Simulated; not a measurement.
# Thickness series in hypothetical rock salt BeTe

Consider BeTe in the rock salt structure (space group Fm-3m, No. 225; a hypothetical phase, not in the database extracts checked).

```yaml
crystal:
  lattice:
    - [0.00000, 2.65093, 2.65093]
    - [2.65093, 0.00000, 2.65093]
    - [2.65093, 2.65093, 0.00000]
  atoms:
    - { symbol: Te, position: [0.00000, 0.00000, 0.00000] }
    - { symbol: Be, position: [0.50000, 0.50000, 0.50000] }
```

Cartesian axes are those of the cell as printed.

Free-standing slabs (2 atom(s) a layer) normal to the z axis with 15 Å of vacuum; in-plane cell held at bulk, atoms relaxed. The slabs of 4 and 6 layers come apart into bilayers on relaxing, so they are no longer rock salt inside.

Computed with PBEsol (plane waves to 420 eV, PAW, spin-orbit coupling left out).

Notes on the quantities. excess energy per area of both faces: slab less bulk energy over the cell's area: twice a surface energy only where the slab's inside keeps the bulk's structure; uncertain by up to 0.2 J/m²; layer's space group: with vacuum.

```csv
variant,shortest interatomic distance,excess energy per area of both faces,thickness between the outermost nuclei,layer's space group
base,5.010 bohr,–,–,–
1 layer,5.010 bohr,–,–,P4/mmm (No. 123)
2 layers,4.557 bohr,0.22 J/m²,3.08 Å,P4/nmm (No. 129)
3 layers,?,?,5.50 Å,P4/mmm (No. 123)
4 layers,4.569 bohr,0.3 J/m²,9.05 Å,P4/nmm (No. 129)
5 layers,4.638 bohr,0.5 J/m²,10.91 Å,P4/mmm (No. 123)
6 layers,4.568 bohr,0.3 J/m²,15.05 Å,P4/nmm (No. 129)
7 layers,4.674 bohr,0.4 J/m²,16.47 Å,P4/mmm (No. 123)
```

What belongs in the blanks?


- 3 layers, shortest interatomic distance: 4.663 bohr
- 3 layers, excess energy per area of both faces: 0.6 J/m²

The excess energy carries the mismatch between the slab's and the bulk's meshes. Stability against distortions was not tested. All final runs are without spin polarisation.

The program is a quantum-chemistry and plane-wave code.
